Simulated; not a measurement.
The reference is RbCaH$_{3}$ in the cubic perovskite structure (space group Pm-3m, No. 221; a = 4.4716 Å).

One thing is altered: every lattice vector is shortened by 0.81 %, atoms relaxed at fixed cell.

Computed with an electronic-structure code, PBEsol, PAW, cutoff 420 eV, no spin-orbit coupling.

Base, band edges from the VBM (valence, conduction): M 0.00, 3.05; R -0.23, 4.40; X -0.19, 5.65; Γ -0.45, 6.16 eV.

Q: Give the band edges at the high-symmetry points of the new zone, measured from its valence-band maximum.

A: 
```csv
point,valence edge (eV),conduction edge (eV)
Γ,-0.51,6.19
X,-0.24,5.68
M,0.00,3.02
R,-0.26,4.42
```

The gap is 3.02 eV, direct at M.

The cells carry an imposed strain or load. Stability against distortions was not tested. Many cubic perovskites are stable only at high temperature; tilts and polar distortions were not tested.
